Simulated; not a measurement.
ZnTe under load (space group R3m), the program with r2SCAN with spin-orbit coupling, rigid bands. Condition of this run: uniaxial stress along [111] of 2 GPa (compression positive) (the target of the relaxation). Band gap 1.50 eV, N_c = 1.06e18 cm⁻³ and N_v = 5.40e18 cm⁻³ at 300 K, direction-averaged conductivity masses of 0.123 mₑ (electrons) and 0.336 mₑ (holes). Take k_BT = 0.02585 eV.

Task: What thermal injection velocity √(2k_BT/πm) limits a ballistic channel?

Result: 1.53e7 cm/s for electrons and 9.28e6 cm/s for holes, a ratio of √(m_h/m_e) = 1.65, for dilute carriers and the averaged masses. Under this stress holes are much lighter along [111] than across it, so their velocity depends strongly on the channel's direction.

Task: Find the intrinsic carrier density and the intrinsic Fermi level.

Result: n_i = √(N_c N_v) exp(−E_g/2k_BT) = 2.39e18 × exp(−29.01) = 6.0e5 cm⁻³. The level lies (k_BT/2) ln(N_v/N_c) = 21 meV from mid-gap (positive towards the conduction band). Each 0.1 eV added to the gap lowers n_i by a factor of 6.9.

Task: A film of it is 8 nm thick. Estimate the confinement energies in an infinite well.

Result: ħ²π²/(2m t²) = 0.376 eV·nm²/(m/mₑ × t²) gives 47.8 meV for electrons and 17.5 meV for holes, so the gap would widen to about 1.57 eV. Finite barriers and nonparabolic bands lower this, and with several valleys or bands the heaviest mass along the normal sets the lowest level, not this average.

Rigid bands with the computed gap, which r2SCAN puts too low for ZnTe, so the real intrinsic density is far lower; masses take one relaxation time for all states.
